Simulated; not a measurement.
## Predicting one run from its neighbours: the energy of slabs against their depth, a (111) slab of ZrO2 (cut from a parent of space group no. 225; 9 atoms in the cell)

```yaml
crystal:
  lattice:
    - [3.61717, 0.00000, 0.00000]
    - [1.80859, 3.13256, 0.00000]
    - [0.00000, 0.00000, 21.38348]
  atoms:
    - { symbol: O, position: [0.33333, 0.33333, 0.32736] }
    - { symbol: O, position: [0.00000, 0.00000, 0.39641] }
    - { symbol: O, position: [0.66667, 0.66667, 0.46547] }
    - { symbol: O, position: [0.33333, 0.33333, 0.53453] }
    - { symbol: O, position: [0.00000, 0.00000, 0.60359] }
    - { symbol: O, position: [0.66667, 0.66667, 0.67264] }
    - { symbol: Zr, position: [0.66667, 0.66667, 0.36188] }
    - { symbol: Zr, position: [0.00000, 0.00000, 0.50000] }
    - { symbol: Zr, position: [0.33333, 0.33333, 0.63811] }
```
(The smallest cell of the table.)

Method of the run: PBE, PAW files (plane waves).

Base settings: basis.ecutwfc = 30.9 Ry; kpoints.mp_grid.grid = 7 7 1; hamiltonian.xc = pbe; hamiltonian.pseudopotentials = {kind: paw} (the program's default PAW files); scf.occupations.method = fermi_dirac; scf.occupations.width = 0.0007 Ry.

The starting cell has typed, rounded lattice constants, without a prior relaxation at this level. The slab is cut from that crystal, and its faces are unrelaxed. Its lattice was rescaled by up to half a per cent. Spin polarisation is off, though cut faces can carry moments; a gap of a slab can lie between surface states.

Deep slabs follow E = 2Aγ + N·e, so a straight line through E against N gives the surface energy without a separate bulk run; a round N·e is taken off to keep the numbers short. The area A is 11.331 Å².

```
atoms N  E − N·(-1774.576 eV) (eV)
-------  -------------------------
9                           0.8711
12                          0.7448
15                          0.6184
18                               ?
21                          0.3656
24                          0.2396
30                         -0.0132
```

### Question
Fit the line to the 6 rows given and predict the withheld one.

### Answer
Means: x̄ = 18.500, ȳ = 0.47105. Σ(x − x̄)(y − ȳ) = -13.20 and Σ(x − x̄)² = 313.5, so b = -0.04211 and a = ȳ − b·x̄ = 1.2501; γ = a/2A = 0.884 J/m² (unrelaxed) and e = -1774.6181 eV per atom. The largest residual of the fitted rows is 0.00019. At x = 18 the line gives 0.4921 eV. The run gave 0.4921 eV, a miss of 0.0000 eV. The table is a window of a longer ladder. The rows were chosen because the form fits them, the withheld one included, so this shows the method and is no test of the form.

Left out of this page: 2 runs of the series outside the window shown, repeating another row's setting, or not comparable.

Keys are those of the program.
